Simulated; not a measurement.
# hcp Ti (0 0 1) on hexagonal (lonsdaleite) Si (0 0 1) (film strained to the substrate, started from cuts of the bulks and a machine-learned relaxation)

A periodic stack without vacuum, hcp Ti (0 0 1) on hexagonal (lonsdaleite) Si (0 0 1) (film strained to the substrate, started from cuts of the bulks and a machine-learned relaxation): substrate slab Si48, film Ti28, surface cells [[0, -2], [2, 0]] and [[-3, -1], [-2, -3]], film strained by -0.9 and -0.9 %, outermost planes Si/Si and Ti/Ti as cut, which need not be the usual terminations and can put a slab off its formula.

The start was prepared with a machine-learned potential, and the result is one local minimum, with the in-plane cell held and forces under 0.04 eV/Å; the film can end far from its bulk form.

Calculation: PBE (plane waves to 420 eV, PAW). Spin–orbit coupling is left out; the runs are not spin-polarised; PBE gaps are too small against experiment. Its k-point mesh 4×4×1, Fermi–Dirac width 0.05 eV.

The interface area is 51.4 Å². The period is 28.97 Å and the gaps between the outermost planes at the two interfaces is 1.63 and 1.63 Å. The Si–Ti contacts across the interfaces within 1.22 times the sum of covalent radii is 30, mean 2.77 Å and the hole barrier (PBE) is 0.03 eV, which is zero within what so thin a Si slab and this smearing can resolve: the Fermi level lies close to silicon's valence band edge.

```
Ti7Si12
1.0
    7.70290     0.00003    -0.04226
    3.85148     6.67101    -0.00927
   -0.48020     0.60740    28.97327
Si Ti
48 28
Direct
  0.17918   0.15178   0.13334
  0.68287   0.14578   0.14146
  0.18573   0.64833   0.13342
  0.68854   0.64971   0.14216
  0.35518   0.31272   0.10836
  0.83023   0.32580   0.11193
  0.36028   0.81370   0.11051
  0.84089   0.82206   0.10981
  0.43091   0.27546   0.02910
  0.69467   0.38000   0.03547
  0.45913   0.77927   0.03335
  0.75033   0.86699   0.03029
  0.19376   0.14095   0.21737
  0.69569   0.13785   0.22249
  0.19657   0.63956   0.21738
  0.69769   0.63952   0.22299
  0.21347   0.12681   0.35747
  0.71541   0.12553   0.35784
  0.21345   0.62648   0.35730
  0.71544   0.62519   0.35779
  0.37645   0.29587   0.32970
  0.87830   0.29465   0.33006
  0.37636   0.79625   0.32974
  0.87840   0.79493   0.33024
  0.36263   0.30492   0.24706
  0.86828   0.30153   0.24816
  0.36341   0.80571   0.24702
  0.87104   0.80132   0.24847
  0.22350   0.11996   0.43938
  0.72926   0.11643   0.44047
  0.22086   0.62007   0.43907
  0.72836   0.61574   0.44050
  0.26151   0.09595   0.57557
  0.73685   0.10838   0.57906
  0.25107   0.59930   0.57774
  0.73139   0.60783   0.57700
  0.40905   0.27568   0.54603
  0.91258   0.26971   0.55418
  0.40314   0.77195   0.54537
  0.90626   0.77283   0.55405
  0.39620   0.28356   0.46503
  0.89800   0.28056   0.47015
  0.39413   0.78197   0.46454
  0.89532   0.78175   0.47012
  0.39598   0.04185   0.65214
  0.66156   0.14455   0.65833
  0.34173   0.55438   0.65729
  0.63129   0.64225   0.65409
  0.71166   0.79459   0.72483
  0.31182   0.88119   0.71911
  0.60573   0.45135   0.72258
  0.12605   0.63381   0.72852
  0.41337   0.22813   0.72289
  0.00571   0.34565   0.71472
  0.88060   0.04822   0.73166
  0.49386   0.95280   0.80272
  0.07629   0.09791   0.80101
  0.35583   0.66610   0.79973
  0.91500   0.81202   0.80659
  0.19927   0.37775   0.80204
  0.78915   0.51509   0.79942
  0.62848   0.24027   0.80365
  0.73723   0.75347   0.88777
  0.30445   0.90559   0.88809
  0.59933   0.46702   0.88469
  0.17759   0.60854   0.88090
  0.46577   0.17940   0.88391
  0.01620   0.32194   0.88664
  0.89441   0.04175   0.88555
  0.48784   0.96867   0.96501
  0.08883   0.07245   0.97290
  0.38197   0.62515   0.96256
  0.96635   0.78591   0.95901
  0.21315   0.37108   0.95564
  0.78153   0.53837   0.96850
  0.68069   0.19197   0.96475
```
